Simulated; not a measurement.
This concerns the reaction energy. Reaction: Ti4HS8 (P3m1) → 3 TiS2 (CdI2 type) + TiHS2 (P3m1). Negative: the products are lower in energy.

TiS2 (CdI2 type, P-3m1), 3 atoms in the cell; metallic (partly filled levels) with PBE; spin state with PBE: run without spin, k-point mesh 12×12×6 on the run's own vectors.
```
TiS2
1.0
    3.35914     0.00000     0.00000
   -1.67957     2.90910     0.00000
    0.00000     0.00000     5.51783
Ti S
1 2
Direct
  0.00000   0.00000   0.00000
  0.33333   0.66667   0.25896
  0.66667   0.33333   0.74104
```

TiHS2 (P3m1), 4 atoms in the cell; this is a structure built by hand that this text hasn't matched to a measured one; metallic (partly filled levels) with PBE; spin state with PBE: run without spin, k-point mesh 12×12×6 on the run's own vectors.
```
TiHS2
1.0
    3.42095     0.00000     0.00000
   -1.71047     2.96263     0.00000
    0.00000     0.00000     5.84150
Ti S H
1 2 1
Direct
  0.00000   0.00000   0.00595
  0.66667   0.33333   0.76098
  0.33333   0.66667   0.24536
  0.66667   0.33333   0.52566
```

Ti4HS8 (P3m1), 13 atoms in the cell; this is a structure built by hand that this text hasn't matched to a measured one; metallic (partly filled levels) with PBE; spin state with PBE: run without spin, k-point mesh 6×6×6 on the run's own vectors.
```yaml
crystal:
  lattice:
    - [0.00000, 0.00000, 5.66264]
    - [6.76521, 0.00000, 0.00000]
    - [-3.38261, 5.85885, 0.00000]
  atoms:
    - { symbol: Ti, position: [0.00275, 0.65147, 0.82573] }
    - { symbol: S, position: [0.76130, 0.00000, 0.00000] }
    - { symbol: S, position: [0.24757, 0.33205, 0.16603] }
    - { symbol: Ti, position: [0.00275, 0.17427, 0.82573] }
    - { symbol: S, position: [0.74661, 0.49981, 0.99961] }
    - { symbol: S, position: [0.24757, 0.83397, 0.16603] }
    - { symbol: Ti, position: [0.00275, 0.17427, 0.34853] }
    - { symbol: S, position: [0.74661, 0.49981, 0.50019] }
    - { symbol: S, position: [0.24757, 0.83397, 0.66795] }
    - { symbol: Ti, position: [0.00189, 0.66667, 0.33333] }
    - { symbol: S, position: [0.74661, 0.00039, 0.50019] }
    - { symbol: S, position: [0.26392, 0.33333, 0.66667] }
    - { symbol: H, position: [0.52003, 0.00000, 0.00000] }
```

Plane-wave PAW calculations with the program, its default PAW set, cutoff 420 eV, 500 eV for r2SCAN. The structures are at rest with PBE+D3(BJ); other levels are single points on them. Neutral cells; Fermi-Dirac smearing of at most 0.05 eV in the solids, energies taken to zero width. The lattices are those relaxed with PBE+D3(BJ), so at other levels the solids can be strained, which adds to the spread. A dispersion term (D3(BJ), or D4 for r2SCAN) was computed beside these levels and is taken off wherever the name lacks it. No zero-point or thermal terms. No structure search was made; lower ones may exist.

### Question
Estimate the value that PBE+D3(BJ) returns for this input.

### Answer
0.23 eV, for Ti4HS8 (P3m1) → 3 TiS2 (CdI2 type) + TiHS2 (P3m1).

### Question
What do the other levels give, and how wide is the spread?

### Answer
```csv
Functional,value (eV),less PBE+D3(BJ)
r2SCAN,0.33,0.10
r2SCAN+D4,0.31,0.08
```

The levels shown span 0.10 eV, from PBE+D3(BJ) (0.23) to r2SCAN (0.33).
